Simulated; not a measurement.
A geometry from early in the relaxation of the (211) surface of TiAl3 in its 1x1 cell (cut with top plane Al, bottom plane Al), outermost plane spacing 0.42 Å in the ideal cut (one of several cuts of this face), with 1 Al a cell over the bulk's ratio.

```yaml
crystal:
  lattice:
    - [5.09608, 0.00000, 0.00000]
    - [0.74181, 7.41661, 0.00000]
    - [0.00000, 0.00000, 26.50000]
  atoms:
    - { symbol: Al, position: [0.67064, 0.29043, 0.31047] }
    - { symbol: Al, position: [0.51210, 0.91779, 0.32825] }
    - { symbol: Ti, position: [0.35934, 0.58008, 0.34325] }
    - { symbol: Al, position: [0.18392, 0.23043, 0.35625] }
    - { symbol: Al, position: [0.02018, 0.86925, 0.36766] }
    - { symbol: Al, position: [0.86031, 0.51883, 0.38473] }
    - { symbol: Ti, position: [0.69044, 0.14701, 0.40681] }
    - { symbol: Al, position: [0.53555, 0.79369, 0.42196] }
    - { symbol: Al, position: [0.36781, 0.44266, 0.43620] }
    - { symbol: Al, position: [0.20176, 0.08421, 0.45118] }
    - { symbol: Ti, position: [0.04198, 0.73141, 0.46838] }
    - { symbol: Al, position: [0.87625, 0.37758, 0.48210] }
    - { symbol: Al, position: [0.71234, 0.01957, 0.50000] }
    - { symbol: Al, position: [0.54843, 0.66157, 0.51790] }
    - { symbol: Ti, position: [0.38270, 0.30774, 0.53162] }
    - { symbol: Al, position: [0.22291, 0.95494, 0.54882] }
    - { symbol: Al, position: [0.05687, 0.59649, 0.56380] }
    - { symbol: Al, position: [0.88913, 0.24546, 0.57804] }
    - { symbol: Ti, position: [0.73424, 0.89214, 0.59319] }
    - { symbol: Al, position: [0.56437, 0.52032, 0.61527] }
    - { symbol: Al, position: [0.40450, 0.16990, 0.63234] }
    - { symbol: Al, position: [0.24076, 0.80872, 0.64375] }
    - { symbol: Ti, position: [0.06533, 0.45907, 0.65675] }
    - { symbol: Al, position: [0.91258, 0.12135, 0.67175] }
    - { symbol: Al, position: [0.75404, 0.74872, 0.68953] }
```

Slab: 25 atoms, Al19Ti6, 10.1 Å thick at the start (thin: gaps and levels are the slab's own); k 8x5x1, smearing 0.1 eV, dipole-corrected; one frame; held to the start's symmetry, so lower structures may exist; no spin, no spin-orbit, no U.

Problem. Which of the free atoms feel forces over three tenths of the largest in PBE, and what are they?

Solution. 

| atom | Fx (eV/Å) | Fy | Fz |
|---|---|---|---|
| Ti7 | 0.11 | 0.11 | -0.30 |
| Ti19 | -0.11 | -0.11 | 0.30 |
| Ti3 | -0.27 | -0.12 | -0.14 |
| Ti23 | 0.27 | 0.12 | 0.14 |
| Al8 | -0.01 | -0.06 | 0.17 |
| Al18 | 0.01 | 0.06 | -0.17 |
| Al2 | 0.03 | 0.14 | 0.01 |
| Al24 | -0.03 | -0.14 | -0.01 |
